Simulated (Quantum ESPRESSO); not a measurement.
Output of a Quantum ESPRESSO run (abridged):

```
     G-vector sticks info
     --------------------
     sticks:   dense  smooth     PW     G-vecs:    dense   smooth      PW
     Sum        2789    2225    629               280307   200627   29839

     bravais-lattice index     =            8
     lattice parameter (alat)  =      19.7263  a.u.
     unit-cell volume          =    5872.3603 (a.u.)^3
     number of atoms/cell      =           20
     number of atomic types    =            3
     number of electrons       =       176.00
     number of Kohn-Sham states=           96
     kinetic-energy cutoff     =      40.0000  Ry
     charge density cutoff     =     200.0000  Ry
     scf convergence threshold =      1.0E-10
     mixing beta               =       0.7000
     number of iterations used =            8  plain     mixing
     Exchange-correlation= SLA  PW   PBE  PBE
                           (   1   4   3   4   0   0   0)

     crystal axes: (cart. coord. in units of alat)
               a(1) = (   1.000000   0.000000   0.000000 )
               a(2) = (   0.000000   0.451304   0.000000 )
               a(3) = (   0.000000   0.000000   1.695146 )

     reciprocal axes: (cart. coord. in units 2 pi/alat)
               b(1) = (  1.000000  0.000000  0.000000 )
               b(2) = (  0.000000  2.215802  0.000000 )
               b(3) = (  0.000000  0.000000  0.589920 )

     ./cs_pbe_v1.uspp.F.UPF
     Pseudo is Ultrasoft + core correction, Zval =  9.0
     Using radial grid of  905 points,  6 beta functions with:
     Q(r) pseudized with  6 coefficients,  rinner =    1.500   1.500   1.500
                                                       1.500   1.500

     ./sn_pbe_v1.4.uspp.F.UPF
     Pseudo is Ultrasoft + core correction, Zval = 14.0
     Using radial grid of  891 points,  6 beta functions with:
     Q(r) pseudized with  8 coefficients,  rinner =    1.350   1.350   1.350
                                                       1.350   1.350

   [... lines left out ...]
        11        I      tau(  11) = (  0.9731500  0.2500000  0.1156000  )
        12        I      tau(  12) = (  0.0268500  0.7500000  0.8844000  )
        13        I      tau(  13) = (  0.7940100  0.7500000  0.2913600  )
        14        I      tau(  14) = (  0.2059900  0.2500000  0.7086400  )
        15        I      tau(  15) = (  0.7059900  0.2500000  0.7913600  )
        16        I      tau(  16) = (  0.2940100  0.7500000  0.2086400  )
        17        I      tau(  17) = (  0.6661100  0.7500000  0.9986300  )
        18        I      tau(  18) = (  0.3338900  0.2500000  0.0013700  )
        19        I      tau(  19) = (  0.8338900  0.2500000  0.4986300  )
        20        I      tau(  20) = (  0.1661100  0.7500000  0.5013700  )

     number of k points=     2
                       cart. coord. in units 2pi/alat
        k(    1) = (   0.2500000   0.3693003  -0.2949598), wk =   1.3333333
        k(    2) = (   0.2500000  -1.1079010  -0.2949598), wk =   0.6666667

     Dense  grid:   280307 G-vectors     FFT dimensions: (  90,  48, 160)

     Smooth grid:   200627 G-vectors     FFT dimensions: (  80,  36, 144)

     Initial potential from superposition of free atoms

     starting charge     171.8410, renormalised to     176.0000
     Self-consistent Calculation

     iteration #  1     ecut=    40.00 Ry     beta= 0.70
     Davidson diagonalization with overlap

---- Real-time Memory Report at c_bands before calling an iterative solver
           995 MiB given to the printing process from OS
           403 MiB allocation reported by mallinfo(arena+hblkhd)
------------------
     ethr =  1.00E-02,  avg # of iterations =  2.0

     Threshold (ethr) on eigenvalues was too large:
     Diagonalizing with lowered threshold

     Davidson diagonalization with overlap

---- Real-time Memory Report at c_bands before calling an iterative solver
          1254 MiB given to the printing process from OS
           411 MiB allocation reported by mallinfo(arena+hblkhd)
------------------
     ethr =  7.26E-04,  avg # of iterations =  2.0

     total energy              =   -1677.81346699 Ry
     estimated scf accuracy    <       1.42309801 Ry

     iteration #  2     ecut=    40.00 Ry     beta= 0.70
     Davidson diagonalization with overlap

   [... lines left out ...]
------------------
     ethr =  8.09E-04,  avg # of iterations =  2.5

     total energy              =   -1678.40711467 Ry
     estimated scf accuracy    <       0.09294792 Ry

   [... 8 blocks of this kind left out ...]

     iteration # 12     ecut=    40.00 Ry     beta= 0.70
     Davidson diagonalization with overlap

---- Real-time Memory Report at c_bands before calling an iterative solver
          1336 MiB given to the printing process from OS
           494 MiB allocation reported by mallinfo(arena+hblkhd)
------------------
     ethr =  9.12E-13,  avg # of iterations =  3.5

     total energy              =   -1678.43315816 Ry
     estimated scf accuracy    <          3.0E-10 Ry

     iteration # 13     ecut=    40.00 Ry     beta= 0.70
     Davidson diagonalization with overlap

---- Real-time Memory Report at c_bands before calling an iterative solver
          1336 MiB given to the printing process from OS
           494 MiB allocation reported by mallinfo(arena+hblkhd)
------------------
     ethr =  1.68E-13,  avg # of iterations =  4.5
     End of self-consistent calculation

          k = 0.2500 0.3693-0.2950 ( 25072 PWs)   bands (ev):

   -16.9960 -16.9960 -16.9957 -16.9957 -16.9925 -16.9925 -16.9922 -16.9922
   -16.9840 -16.9840 -16.9824 -16.9824 -16.9786 -16.9786 -16.9780 -16.9780
   -16.9710 -16.9710 -16.9694 -16.9694 -16.9476 -16.9476 -16.9464 -16.9464
    -8.1951  -8.1951  -8.0235  -8.0235  -7.8619  -7.8619  -7.7648  -7.7648
    -7.6878  -7.6878  -7.6362  -7.6362  -3.8217  -3.8217  -3.8106  -3.8106
    -3.8000  -3.8000  -3.7783  -3.7783  -3.7521  -3.7521  -3.7392  -3.7392
    -2.2853  -2.2853  -2.1800  -2.1800   0.8164   0.8164   1.0995   1.0995
     1.2424   1.2424   1.5114   1.5114   1.6036   1.6036   1.7514   1.7514
     1.9993   1.9993   2.0976   2.0976   2.3522   2.3522   2.4115   2.4115
     2.5369   2.5369   2.6226   2.6226   2.6945   2.6945   2.7607   2.7607
     2.8459   2.8459   2.9889   2.9889   3.4964   3.4964   3.8021   3.8021
     6.6193   6.6193   6.6745   6.6745   6.8958   6.8958   6.9895   6.9896

     occupation numbers
     1.0000   1.0000   1.0000   1.0000   1.0000   1.0000   1.0000   1.0000
     1.0000   1.0000   1.0000   1.0000   1.0000   1.0000   1.0000   1.0000
     1.0000   1.0000   1.0000   1.0000   1.0000   1.0000   1.0000   1.0000
     1.0000   1.0000   1.0000   1.0000   1.0000   1.0000   1.0000   1.0000
     1.0000   1.0000   1.0000   1.0000   1.0000   1.0000   1.0000   1.0000
     1.0000   1.0000   1.0000   1.0000   1.0000   1.0000   1.0000   1.0000
     1.0000   1.0000   1.0000   1.0000   1.0000   1.0000   1.0000   1.0000
     1.0000   1.0000   1.0000   1.0000   1.0000   1.0000   1.0000   1.0000
     1.0000   1.0000   1.0000   1.0000   1.0000   1.0000   1.0000   1.0000
     1.0000   1.0000   1.0000   1.0000   1.0000   1.0000   1.0000   1.0000
     1.0000   1.0000   1.0000   1.0000   1.0000   1.0000   1.0000   1.0000
     0.0000   0.0000   0.0000   0.0000   0.0000   0.0000   0.0000   0.0000

          k = 0.2500-1.1079-0.2950 ( 25100 PWs)   bands (ev):

   -16.9999 -16.9999 -16.9999 -16.9999 -16.9912 -16.9912 -16.9912 -16.9912
   -16.9797 -16.9797 -16.9797 -16.9797 -16.9782 -16.9782 -16.9782 -16.9782
   [... lines left out ...]
     highest occupied, lowest unoccupied level (ev):     3.8021    6.6193
!    total energy              =   -1678.43315816 Ry
   [... lines left out ...]
     atom    8 type  2   force =     0.00477575    0.00000000   -0.00691495
     atom    9 type  3   force =     0.00580415    0.00000000    0.00333768
     atom   10 type  3   force =    -0.00580415    0.00000000   -0.00333768
     atom   11 type  3   force =    -0.00580415   -0.00000000    0.00333768
     atom   12 type  3   force =     0.00580415    0.00000000   -0.00333768
     atom   13 type  3   force =     0.00524240    0.00000000   -0.00867565
     atom   14 type  3   force =    -0.00524240    0.00000000    0.00867565
     atom   15 type  3   force =    -0.00524240    0.00000000   -0.00867565
     atom   16 type  3   force =     0.00524240    0.00000000    0.00867565
     atom   17 type  3   force =    -0.00563277    0.00000000    0.00339878
     atom   18 type  3   force =     0.00563277   -0.00000000   -0.00339878
     atom   19 type  3   force =     0.00563277    0.00000000    0.00339878
     atom   20 type  3   force =    -0.00563277    0.00000000   -0.00339878

     Total force =     0.032346     Total SCF correction =     0.000005

          total   stress  (Ry/bohr**3)                   (kbar)     P=       14.07
   0.00009414   0.00000000   0.00000000           13.85        0.00        0.00
   0.00000000   0.00009619   0.00000000            0.00       14.15        0.00
   0.00000000   0.00000000   0.00009660            0.00        0.00       14.21

   JOB DONE.
```

Problem. Reconstruct the input of this run.

Solution. Other spellings and defaults could give the same log, and not every line can be read from it. The input that was run (DFT, PBE, plane waves, GBRV 1.5 ultrasoft (PBE) pseudopotentials):

```fortran
&control
 calculation = 'scf',
 prefix = 'pwscf',
 outdir = './tmp',
 pseudo_dir = './',
 verbosity = 'high',
 tprnfor = .true.,
 tstress = .true.,
/
&system
 ibrav = 8,
 celldm(1) = 19.7262935458,
 celldm(2) = 0.451303873421,
 celldm(3) = 1.695146189111,
 nat = 20,
 ntyp = 3,
 ecutwfc = 40,
 ecutrho = 200,
 occupations = 'fixed',
 nbnd = 96,
/
&electrons
 conv_thr = 1.0d-10,
 mixing_beta = 0.7,
/
ATOMIC_SPECIES
Cs   132.9055  cs_pbe_v1.uspp.F.UPF
Sn   118.7100  sn_pbe_v1.4.uspp.F.UPF
I    126.9045  i_pbe_v1.uspp.F.UPF
ATOMIC_POSITIONS crystal
Cs    0.5841500000    0.2500000000    0.1699000000
Cs    0.4158500000    0.7500000000    0.8301000000
Cs    0.9158500000    0.7500000000    0.6699000000
Cs    0.0841500000    0.2500000000    0.3301000000
Sn    0.8413600000    0.2500000000    0.9381000000
Sn    0.1586400000    0.7500000000    0.0619000000
Sn    0.6586400000    0.7500000000    0.4381000000
Sn    0.3413600000    0.2500000000    0.5619000000
I     0.5268500000    0.7500000000    0.6156000000
I     0.4731500000    0.2500000000    0.3844000000
I     0.9731500000    0.2500000000    0.1156000000
I     0.0268500000    0.7500000000    0.8844000000
I     0.7940100000    0.7500000000    0.2913600000
I     0.2059900000    0.2500000000    0.7086400000
I     0.7059900000    0.2500000000    0.7913600000
I     0.2940100000    0.7500000000    0.2086400000
I     0.6661100000    0.7500000000    0.9986300000
I     0.3338900000    0.2500000000    0.0013700000
I     0.8338900000    0.2500000000    0.4986300000
I     0.1661100000    0.7500000000    0.5013700000
K_POINTS automatic
2 3 1  1 1 1
```

The starting cell comes from a database of computed structures (which also holds hypothetical and non-ambient phases and stackings), without a prior relaxation at this level. Its lattice was rescaled by a random factor within 2.5 % of one. Spin-orbit coupling is off. The shifted mesh does not hold Γ, so a gap read on it misses any band edge there.
